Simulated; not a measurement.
A bare Mo wire along [100], 21 atoms a period, relaxed period 3.120 Å, atoms relaxed at each strain.

```csv
strain,energy (meV a period),axial force (nN)
-0.015,+77.4,-5.36
+0.015,+71.2,+4.77
```

Computed with PBE (plane waves to 420 eV, PAW). Mesh 1×1×20. No spin polarisation, so a magnetic state wasn't tested. Isolated but for its images some 11 Å away. An idealised model, cut from the bulk lattice. Only distortions within the start's symmetry and period were free. Values not marked SOC lack spin–orbit coupling. Buckling under compression is shut out by symmetry and the short period. Energies are free energies at a Fermi–Dirac width of 0.05 eV, from the unstrained cell.

Largest distance between nuclei across the axis 9.6 Å.

Question: Work out the axial stiffness dF/dε in two ways, and what it means for a modulus.

Answer: From the forces: (+4.77 − (-5.36))/0.030 = 338 nN. From the energies: (E₊ + E₋)/(ε² c) = 0.1486 eV/(0.015² × 3.120 Å) = 211.7 eV/Å = 339 nN. The two agree to within 1 %. A modulus needs an area, which is a convention at this size: a disc as wide as the nuclei (9.6 Å) gives 467 GPa, one 2.5 Å wider 294 GPa.
